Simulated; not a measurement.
Base system: MgSe in the rock salt structure (space group Fm-3m, No. 225).

```
CELL_PARAMETERS angstrom
      0.00000     2.75402     2.75402
      2.75402     0.00000     2.75402
      2.75402     2.75402     0.00000
ATOMIC_POSITIONS crystal
  Mg 0.00000 0.00000 0.00000
  Se 0.50000 0.50000 0.50000
```

Cartesian axes are those of the cell as printed.

The values are results of PBE, no spin-orbit coupling, not measurements.

The change: the cell is stretched by 2.50 % along z with no lateral relaxation; the atoms relax in the strained cell.

### Question
Predict the stress tensor and what it implies for the stiffness.

### Answer
Stress of the strained cell less that of the base (GPa, compression positive):
```
  -0.80    0.00    0.00
   0.00   -0.80    0.00
   0.00    0.00   -2.46
```

Then −Δσ_ii/ε with ε = 0.0250 gives secant stiffness values (nonlinear terms included at this strain): C33 ≈ 98 GPa, C13 ≈ 32 GPa and C23 ≈ 32 GPa.

As a check, the harmonic strain energy −½ V₀ Δσ:ε is 4.0 meV/atom; the computed energy rise is 4.2 meV/atom.

Whether these cells are dynamically stable was not tested.
